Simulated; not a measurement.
Formation energy of the localised charge states of N on the O site in metastable polar orthorhombic HfO2 (start: the O(2) site; 96-site cell, 2×2×2 shifted sampling) against the Fermi level, Hf-rich (Δμ(O) = -5.15 eV, Δμ(N) = -3.31 eV, bounded by rock-salt HfN; only phases computed here count, gases as isolated molecules at 0 K). All values below come from PBE, PAW (plane waves to 420 eV).

Charges with a result: +1, 0, −1. Others weren't obtained, and one of them could lie lower, also by skipping a charge.

Cell and caveats: 96-site cell; 2×2×2 shifted k-points; host gap 4.36 eV; charged states image-corrected; no spin–orbit coupling; not converged in cell size; flagged in the runs: a host whose relaxation on this sampling wasn't shown to rest, a strain field that reaches the edge of the cell.

```csv
E_F − E_VBM (eV),q = +1,q = 0,q = −1
0.00,2.95,3.62,4.18
0.55,3.50,3.62,3.63
1.09,4.04,3.62,3.08
1.64,4.59,3.62,2.54
2.18,5.13,3.62,1.99
2.73,5.68,3.62,1.45
3.27,6.22,3.62,0.90
3.82,6.77,3.62,0.36
4.36,7.31,3.62,-0.19
```

Crossings of the lowest lines: (+1/−1) at 0.61 eV.
